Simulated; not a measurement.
Start of a relaxation of MoS2 on SiC-ML (MoS2 trigonal-prismatic (1H); facing S atop Si, held by symmetry; SiC-ML a predicted or substrate-bound sheet, here free; layers strained to one cell):

```xyz
5
Lattice="3.0912 0.0000 0.0000 -1.5456 2.6771 0.0000 0.0000 0.0000 24.4700" Properties=species:S:1:pos:R:3 pbc="T T T"
Si     0.0000     1.7847     9.0000
C      1.5456     0.8924     9.0000
S      0.0000     1.7847    12.3500
Mo     0.0000     0.0000    13.9100
S      0.0000     1.7847    15.4700
```

All values below come from PBE+D3(BJ) (plane waves to 420 eV, PAW). Spin–orbit coupling is left out; the runs are not spin-polarised. Its k-point mesh 12×12×1, Fermi–Dirac width 0.01 eV. A dipole correction is on.

Held fixed: the whole cell; free forces relaxed under 0.012 eV/Å.

### Question
What does it relax into, and how much energy is released?

### Answer
The energy falls by 0.038 eV, and the end has space group P3m1, which the start had and the run cannot lower; the largest move of an atom within the cell is 0.221 Å (Si1).

```xyz
5
Lattice="3.0912 0.0000 0.0000 -1.5456 2.6771 0.0000 0.0000 0.0000 24.4700" Properties=species:S:1:pos:R:3 pbc="T T T"
Si     0.0000     1.7847     9.2208
C      1.5456     0.8924     9.1828
S      0.0000     1.7847    12.1889
Mo     0.0000     0.0000    13.7734
S      0.0000     1.7847    15.3640
```
